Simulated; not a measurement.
# Pt: energy against strain

Pt (fcc, Fm-3m, 15.667 Å³/atom at rest) under an equal strain ε in the (111) plane with the normal axis free, as in a coherent film. PBE in a plane-wave DFT program (PAW, default set), 420 eV, 28×28×28 Γ-centred mesh, Fermi-Dirac smearing 0.10 eV; ions are relaxed within the symmetry of each cell.

Here s stands for strain and y for E less E0.

| strain (%) | E less E0 (meV/atom) |
|---|---|
| -2.50 | ? |
| -1.25 | 4.22 |
| -0.83 | 1.73 |
| -0.42 | 0.37 |
| 0.00 | 0.00 |
| 0.42 | 0.61 |
| 0.83 | 2.10 |
| 1.25 | 4.50 |

The 7 complete rows are fitted with a parabola, y against s. Least squares gives y = -0.003 + 0.1561·s + 2.7913·s². Residuals (row less fit): 0.057, -0.060, -0.054, 0.003, 0.055, 0.051, -0.054; standard error 0.067 (degrees of freedom: 4). Twice the quadratic coefficient over the volume, 2 × 2.7913 meV × 10⁴ × 0.1602 / 15.667 Å³, is twice the biaxial elastic modulus of this plane = 571 ± 9 GPa.

Problem. Predict the withheld y at s = -2.50 from the fit, and compare with the calculation.

Solution. y = -0.003 + 0.1561 × (-2.50) + 2.7913 × (-2.50)² = 17.052 meV/atom. The calculation gives 19.22 meV/atom, 2.168 meV/atom above the prediction (11.3 % of the range of y in the table). The row lies outside the fitted rows, so this is an extrapolation. From the scatter of the fitted rows alone, a prediction at this place has a standard error of 0.258 meV/atom, so the miss is 8.4 times that.

One order more, fitted to all 13 runs of the series, follows each within 0.08, so the miss is the next term of a smooth law. In a metal these values are sensitive to mesh and smearing; energies are taken to zero smearing, stresses follow the free energy. Rows are the converged runs of the series near zero and its far end; series whose fitted rows scatter by over a few per cent of the range, as at a crossing or softening among them, aren't shown in this form. Most that stay on the fit to the last digits aren't either.
